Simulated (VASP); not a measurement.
# Au: energy against strain

Au (fcc, Fm-3m, 17.927 Å³/atom and stress up to 0.16 GPa in the relaxed cell, cube axes along x, y and z) under an equal strain ε along x and y, with z held. PBE in VASP (plane waves, PAW), 480 eV, 18×18×18 Γ-centred mesh, Methfessel-Paxton smearing 0.10 eV. Against the start cell, which lies near the measured one, the relaxed cell differs by 5.6 % in volume; the values below rest on it.

Here s stands for strain and y for E less E0.

| strain (%) | E less E0 (meV/atom) |
|---|---|
| -1.50 | 8.65 |
| -1.00 | 3.97 |
| -0.50 | 1.12 |
| 0.00 | 0.00 |
| 0.50 | 0.53 |
| 1.00 | 2.62 |
| 1.50 | 6.19 |
| 3.00 | ? |

Question: Fit y against s with a parabola, and predict the withheld value at s = 3.00.

Answer: Least squares gives y = 0.000 - 0.7621·s + 3.2976·s². Residuals (row less fit): 0.087, -0.090, -0.085, 0.000, 0.087, 0.085, -0.086; standard error 0.106 (degrees of freedom: 4). Twice the quadratic coefficient over the volume, 2 × 3.2976 meV × 10⁴ × 0.1602 / 17.927 Å³, is the elastic constants 2(C11 + C12) = about 590 GPa. At the withheld row, y = 0.000 - 0.7621 × 3.0 + 3.2976 × 3.0² = 27.392 meV/atom. The calculation gives 24.66 meV/atom, 2.732 meV/atom below the prediction (11.1 % of the range of y in the table). The row lies outside the fitted rows, so this is an extrapolation. From the scatter of the fitted rows alone, a prediction at this place has a standard error of 0.406 meV/atom, so the miss is 6.7 times that.

A polynomial of degree 3 through the 12 other runs of the series gives 24.63 there, so most of the miss is curvature that the fit leaves out. In a metal these values are sensitive to mesh and smearing; energies are taken to zero smearing, stresses follow the free energy. Spin-orbit coupling is left out, which can shift these values for the heavy elements here. Rows are the converged runs of the series near zero and its far end; series whose fitted rows scatter by over a few per cent of the range, as at a crossing or softening among them, aren't shown in this form, nor equations of state whose B0' disagrees with the runs' pressures. Most that stay on the fit to the last digits aren't either.
